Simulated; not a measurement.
A self-consistent single point of SrAl2 (P1, 6 atoms in the cell) with the unnamed code.

Level of theory: LDA (PW92) with spin-orbit coupling, PAW files made with PBE (plane waves; the unnamed code).

```
CELL_PARAMETERS angstrom
      0.00000     4.12875     4.12875
      4.12875     0.00000     4.12875
      4.12875     4.12875     0.00000
ATOMIC_POSITIONS crystal
  Sr 0.99459 0.98938 0.00871
  Sr 0.25824 0.25768 0.24565
  Al 0.62351 0.61752 0.62898
  Al 0.12190 0.62370 0.63453
  Al 0.62450 0.63207 0.11010
  Al 0.62726 0.12965 0.62204
```

Reference input (self-consistent single point, DFT, LDA (PW92), plane waves, PAW files made with PBE): kpoints.mp_grid.grid = 4 4 4; hamiltonian.xc = lda; hamiltonian.pseudopotentials = {kind: paw} (an earlier, softer set of the program's PAW files); scf.occupations.method = gaussian; scf.occupations.width = 0.0073 Ry. This run's input differs from it in these lines:

Unnamed-code input:
```diff
@@ -19,3 +19,6 @@
     paw: { folder: ./paw }
-    kind: paw
+    kind: paw_fr
+magnetization:
+  noncollinear: true
+  spin_orbit: true
 scf:
```

Log, with long lists cut:

```
SCF iter   1: F=—  HF=-8943.411368 eV  |F-HF|=—  |Δ(HF+E_count)|=         —  Δρ=1.60e-2  dr2=5.75e-1  dr2_m=0.00e0 (ungated)  ethr=3.10e-3  |M|=0.00e0 ∫|m|=0.00e0 μB  |m|>n=0.0e0 m-floor=0.0e0 τ_xc=0.0e0  β_m=0.30  ⟨swp⟩=12.4  Hψ=11022  notcnv=0
all-band conjugate gradients solve this SCF's bands
preconditioner: auto → Kerker (q_TF=auto, 2.131 Å⁻¹)
spin=Noncollinear: Kerker preconditioning applied to the charge; magnetization (m_x, m_y, m_z) channels mix plain (no charge-response kernel on spin).
   [... lines left out ...]
SCF iter   6: F=—  HF=-8943.166170 eV  |F-HF|=—  |Δ(HF+E_count)|=   1.05e-4  Δρ=2.19e-5  dr2=1.04e-6  dr2_m=0.00e0 (ungated)  ethr=1.06e-7  |M|=0.00e0 ∫|m|=0.00e0 μB  |m|>n=0.0e0 m-floor=0.0e0 τ_xc=0.0e0  β_m=0.97  ⟨swp⟩=2.6  Hψ=2465  notcnv=0  defer=230
SCF iter   7: F=-8943.166170 eV  HF=-8943.166170 eV  |F-HF|=7.40e-9  |Δ(HF+E_count)|=   8.37e-8  Δρ=4.08e-6  dr2=2.93e-8  dr2_m=0.00e0 (ungated)  ethr=3.13e-10  |M|=0.00e0 ∫|m|=0.00e0 μB  |m|>n=0.0e0 m-floor=0.0e0 τ_xc=0.0e0  ⟨swp⟩=14.2  Hψ=9284  notcnv=0
SCF 1 converged in 7 iterations: F = -8943.166170 eV  dr2 = 2.93e-8
Magnetization: |M| = 0.0000 μB,  M = (+0.0000, +0.0000, +0.0000) μB
Absolute magnetization: 0.0000 μB (∫|m|)
  site 0: m = (+0.0000, +0.0000, +0.0000) μB, |m| = 0.0000 μB  (R = 1.39 Å)
  site 1: m = (+0.0000, +0.0000, +0.0000) μB, |m| = 0.0000 μB  (R = 1.38 Å)
  site 2: m = (+0.0000, +0.0000, +0.0000) μB, |m| = 0.0000 μB  (R = 1.18 Å)
  site 3: m = (+0.0000, +0.0000, +0.0000) μB, |m| = 0.0000 μB  (R = 1.17 Å)
  site 4: m = (+0.0000, +0.0000, +0.0000) μB, |m| = 0.0000 μB  (R = 1.17 Å)
  site 5: m = (+0.0000, +0.0000, +0.0000) μB, |m| = 0.0000 μB  (R = 1.18 Å)
Free energy (F): -8943.166170 eV
Internal energy: -8943.143205 eV  (E = F + TS)
E sigma→0 (E₀):  -8943.154688 eV
Entropy (-TS):   -0.022965 eV (-3.827 meV/atom)
Fermi energy:    7.069599 eV
   [... lines left out ...]
  atom   6  Al     0.03035830    -0.00474635    -0.02476654
--- Stress (GPa, compression-positive) ---
       -2.693454       0.229053       0.023462
        0.229053      -2.757097       0.053715
        0.023462       0.053715      -2.636330
  P = ⅓ Tr σ = -2.6956 GPa (-26.956 kbar)
  The stress holds the Pulay correction. Without it, at fixed plane waves, as pw.x and ABINIT print it: P = -2.7128 GPa
```

The run converged in 7 iterations. Against the reference run the pressure moves little (-2.69 to -2.70 GPa) and the largest force hardly changes (0.336 to 0.337 eV/Å).

The starting cell comes from a database of computed structures (which also holds hypothetical and non-ambient phases and stackings), without a prior relaxation at this level. Its atoms were displaced at random from the sites of space group no. 227. The unnamed code's pressure includes its estimate of the finite-basis (Pulay) stress.

Cost on one core of a shared machine: roughly 40 s.
